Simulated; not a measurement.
zinc blende AlAs, (110) cell, strained to InP (held in plane at the lattice of InP): strain +4.05 and +3.97 % in plane, -1.87 % along the normal after relaxing.

```yaml
crystal:
  lattice:
    - [4.21475, 0.00000, 0.00000]
    - [0.00000, 5.95575, 0.00000]
    - [0.00000, 0.00000, 3.97494]
  atoms:
    - { symbol: Al, position: [0.00000, 0.00313, 0.00000] }
    - { symbol: As, position: [0.50000, 0.24687, 0.00000] }
    - { symbol: Al, position: [0.50000, 0.50313, 0.50000] }
    - { symbol: As, position: [0.00000, 0.74687, 0.50000] }
```

Methods: PBE (plane waves to 420 eV, PAW); PBE with spin-orbit coupling (plane waves to 420 eV, PAW); HSE06 (plane waves to 420 eV, PAW); HSE06 with spin-orbit coupling (plane waves to 420 eV, PAW). Geometries and values that name no level are of the first. Values not marked SOC have no spin–orbit coupling; PBE gaps are too small against experiment. Its k-point mesh 7×5×8, Fermi–Dirac width 0.01 eV. HSE06 ran on meshes of its own (5×4×5, 4×3×4); its edges and gaps are taken over the mesh and over extra points off it, mostly where PBE has its edges.

All levels ran on one geometry.

```tsv
level	mesh	gap (eV)	valence edge over the mean potential (eV)	conduction edge (eV)
PBE	7×5×8	0.98	0.99	1.96
HSE06	5×4×5	(withheld)	(withheld)	(withheld)
PBE+SOC	7×5×8	0.94	1.02	1.97
HSE06+SOC	4×3×4	(withheld)	(withheld)	(withheld)
```

### Question
Fill in the missing entries.

### Answer

- HSE06, gap (eV): 1.77
- HSE06, valence edge over the mean potential (eV): 0.56
- HSE06, conduction edge (eV): 2.33
- HSE06+SOC, gap (eV): 1.75
- HSE06+SOC, valence edge over the mean potential (eV): 0.60
- HSE06+SOC, conduction edge (eV): 2.34
